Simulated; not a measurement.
Defect migration in 2H silicon carbide: N-vacancy pair (N on one host C site, one C site vacant), charge state -1. The step: a nearby C atom hops onto the vacant site (N-vacancy distance between ideal sites 3.09 Å throughout) (strongly reconstructed ends); the atom moves 2.96 Å along (-0.96, -0.96, 0.00) of the unit cell; the moving atom starts with neighbours Si at 1.86, Si at 1.88, Si at 1.94, Si at 2.11 Å and ends with Si at 1.86, Si at 1.88, Si at 1.94, Si at 2.11 Å. DFT values are from the program (plane-wave PAW, 420 eV unless said) in a cell of 72 host sites, spin-restricted, static, with no finite-size correction. The host's phase is taken as given; its stability against other phases was not computed. The charge state is imposed; whether it is stable for some Fermi level was not computed. Forms of the defect that were not tried may lie lower. The start lies 0.43 eV above the lowest site run (PBE). For the PBE band: the saddle point's order was not checked, and it lies on a symmetry element of the cell, where a band can be held.

```tsv
Level	Forward barrier (eV)	Cost of the band or of the saddle's single point
PBE, the Γ point alone, band relaxed	2.15	roughly 8 core-minutes
PBE, a 2×2×2 k-point mesh shifted by half a step along c, same geometries	2.70	roughly 70 core-seconds
r2SCAN at 500 eV, the Γ point alone, same geometries	…	about 40 core-seconds (a rough figure)
```

**Question.** What belongs in the gaps?

**Answer.** 
- r2SCAN at 500 eV, the Γ point alone, same geometries, Forward barrier (eV): 2.56

The program is a code for electronic structure.
